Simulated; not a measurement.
Surface energy of the (110) surface of zinc-blende InP in its 1x1 cell (cut with top plane In + P, bottom plane In + P), outermost plane spacing 2.11 Å in the ideal cut, worked from total energies, which count from the potentials' own zero.

Method: RPBE, at the PBE geometry (plane waves to 420 eV, PAW).

Model: 12-atom slab, In6P6, 10.5 Å thick at the start, 6x5x1 mesh, Fermi-Dirac 0.025 eV, dipole correction, single point; on the structure that PBE left under its start's symmetry; no spin, no spin-orbit, no U.

```csv
quantity,value
"slab, In6P6",-38192.7267 eV
"bulk cell, InP, on the slab's in-plane mesh",-6365.7075 eV
area of one face,25.118 Å²
```

Task: What surface energy follows, as the mean over the slab's two faces?

Result: the slab holds N = 6 bulk cells, so E(slab) − N·E(bulk) = 1.518 eV. Divided by 2A = 50.24 Å² this is 30.2 meV/Å², and with 1 eV/Å² = 16.02 J/m², γ = 0.48 J/m².
